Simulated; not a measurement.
Consider PbTiO₃ (space group P4mm, No. 99; a = 3.8604 Å, c = 4.2601 Å).

Now apply this change: a hydrostatic pressure of 18 GPa.

Levels (PAW): PBEsol (420 eV, no spin-orbit coupling); HSE06 (420 eV, scalar-relativistic without spin-orbit coupling).

The geometry is relaxed with PBEsol.

PBEsol lowest conduction level above the VBM at special points: Z 1.43 eV; Γ 1.44 eV; X 1.71 eV

Task: How does going to HSE06 change the lowest conduction level above the VBM at special points?

Result: The lowest conduction level above the VBM at special points changes from Z 1.43 eV; Γ 1.44 eV; X 1.71 eV to Z 2.58 eV; Γ 2.58 eV; X 2.84 eV.

Single points use the geometry relaxed with PBEsol. HSE06 gaps are upper bounds (no full band path). The levels and masses belong to the bands next to the band gap. Load acts through the strain it causes; cell and atoms are relaxed under it. Whether these cells are dynamically stable was not tested. Competing high-pressure phases were not computed. All final runs are without spin polarisation.
